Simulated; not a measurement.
Stackings of close-packed Ru layers, whether or not another structure of Ru lies lower:

A. Ru, stacking ACBABACBCBAC
B. Ru, stacking ACBACABC
C. Ru, stacking ACBC
D. Ru, stacking AC
E. Ru, stacking ACBCBABAC

Level of theory: PBE (plane waves to 420 eV, PAW). Spin–orbit coupling is left out; the runs are not spin-polarised.

Problem. Order them by energy over the cubic form, lowest first.

Solution. D (-113 meV/atom), E (-75 meV/atom), A (-57 meV/atom), C (-32 meV/atom), B (-21 meV/atom)
